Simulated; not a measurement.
# What 1 layer does to WSe2

Base system: WSe$_{2}$ in the 2H-MoS2 type structure (space group P6_3/mmc, No. 194; a = 3.279 Å, c = 12.786 Å; layered, stacked along the Cartesian z axis).

Modification: a free-standing slab of 1 layer (3 atoms, 3 a layer) is cut normal to the stacking axis, with 15 Å of vacuum and the in-plane cell relaxed.

All numbers come from PBE-D3(BJ)/PAW, spin-orbit coupling left out, earlier PAW set. k-mesh 12×12×1 (Γ-centred); smearing 0.05 eV (Fermi–Dirac), for the changed cell.

* **Layer's space group (with vacuum)**: P-6m2 (No. 187)
* **Shortest interatomic distance**: 4.794 bohr (base 4.788 bohr)
* **Band gap**: 1.65 eV (base 0.87 eV)
* **Gap character**: indirect, K → K–Γ (47 % along)
* **Smallest direct gap**: 1.67 eV (base 1.57 eV)
* **Hole mass (in plane)**: 0.44 mₑ (at K)
* **Excess energy per area of both faces (slab less bulk energy over the cell's area: twice a surface energy)**: 0.59 J/m²
* **Thickness between the outermost nuclei**: 3.37 Å
* **In-plane lattice parameter a**: 6.209 bohr (base 6.196 bohr)

Final structure:

```
CELL_PARAMETERS angstrom
      3.28540     0.00000     0.00000
      1.64270     2.84524     0.00000
      0.00000     0.00000    18.36855
ATOMIC_POSITIONS crystal
  Se 0.66667 0.66667 0.40828
  W  0.33333 0.33333 0.50000
  Se 0.66667 0.66667 0.59172
```

The excess energy carries the mismatch between the slab's and the bulk's meshes. Spin-orbit coupling, missing from the scalar runs, can matter with W. Effective masses come from finite differences of ±0.01 Å⁻¹. Stability against distortions was not tested. k-point labels follow each cell's own Brillouin zone.
